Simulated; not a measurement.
Results of PBE-D3(BJ) (plane waves, PAW) for cubic perovskite PbTiO₃ (cubic high-temperature phase).

Input file:

Input:
```yaml
crystal:
  lattice:
    - [3.9921579572, 0.0, 0.0]
    - [0.0, 3.9921579572, 0.0]
    - [0.0, 0.0, 3.9921579572]
  atoms:
    - { symbol: Ti, position: [0.5, 0.5, 0.5] }
    - { symbol: Pb, position: [0.0, 0.0, 0.0] }
    - { symbol: O, position: [0.5, 0.0, 0.5] }
    - { symbol: O, position: [0.0, 0.5, 0.5] }
    - { symbol: O, position: [0.5, 0.5, 0.0] }
basis:
  ecutwfc: 520
  ecutrho_ratio: 4
  xc_grid: 2
kpoints:
  mp_grid: { grid: [8, 8, 8] }
hamiltonian:
  xc: pbe
  dispersion: d3bj
  pseudopotentials: { kind: paw }
scf:
  occupations: { method: fermi_dirac, width: 0.01 }
  convergence: { dr2_threshold: 0.0000000005 }
output:
  forces: true
  stress: true
  eigenvalues: true
```

### Question
How many irreducible k-points, plane waves at Γ does the program set up, and what pressure does the run end with?

### Answer
35 irreducible k-points, 1743 plane waves at Γ; P = -6.51 GPa, so the cell is stretched on average and its volume would shrink at this level.

The run printed, among other lines:

```
Crystal: 5 atoms, lattice volume = 63.624 Å³
Basis set: ecut = 520 eV, 1743 PW (Γ), exchange–correlation on 60×60×60 points (8 copies of the dense FFT grid, shifted against one another)
Bands: 27, of which v1, the nominal top of the filled ones, is band 22 counted from 1 (21 counted from 0)
Symmetry: 48 space group operations
Space group: Pm-3m (ITA 221), of the structure as read, at distance tolerance 4.0e-5 Å
k-points: 35 of 512
Functional: x = pbe(κ = 0.804, μ = 0.2195149727645171), c = pbe(β = 0.06672455060314922)
SCF iter   1: F=—  HF=-16113.666903 eV  |F-HF|=—  |Δ(HF+E_count)|=         —  Δρ=1.55e-3  dr2=1.23e-3
SCF iter   2: F=—  HF=-16113.667007 eV  |F-HF|=—  |Δ(HF+E_count)|=   1.04e-4  Δρ=7.90e-4  dr2=4.14e-4
  ...
SCF iter   6: F=—  HF=-16113.666858 eV  |F-HF|=—  |Δ(HF+E_count)|=   3.12e-8  Δρ=3.10e-6  dr2=5.25e-9
SCF iter   7: F=-16113.666858 eV  HF=-16113.666858 eV  |F-HF|=8.73e-11  |Δ(HF+E_count)|=   2.28e-9  Δρ=6.94e-7  dr2=2.23e-10
SCF 1 converged in 7 iterations: F = -16113.666858 eV  dr2 = 2.23e-10
SCF converged after 7 iterations
Free energy (F): -16113.666858 eV
Internal energy: -16113.666858 eV  (E = F + TS)
E sigma→0 (E₀):  -16113.666858 eV
Fermi energy:    10.969016 eV
--- Forces (eV/Å), atoms counted from 1 ---
  atom   1  Ti     0.00000000     0.00000000     0.00000000
  atom   2  Pb    -0.00000000     0.00000000     0.00000000
  atom   3  O      0.00000000    -0.00000000    -0.00000000
  atom   4  O      0.00000000     0.00000000     0.00000000
  atom   5  O      0.00000000    -0.00000000    -0.00000000
--- Stress (GPa, compression-positive) ---
       -6.505121       0.000000       0.000000
        0.000000      -6.505121       0.000000
       -0.000000       0.000000      -6.505121
  P = ⅓ Tr σ = -6.5051 GPa (-65.051 kbar)
```

The cell is one volume of an energy–volume scan, off the minimum.

Note: held by symmetry at 0 K, a high-temperature phase can be a saddle point.

The program is a first-principles code.
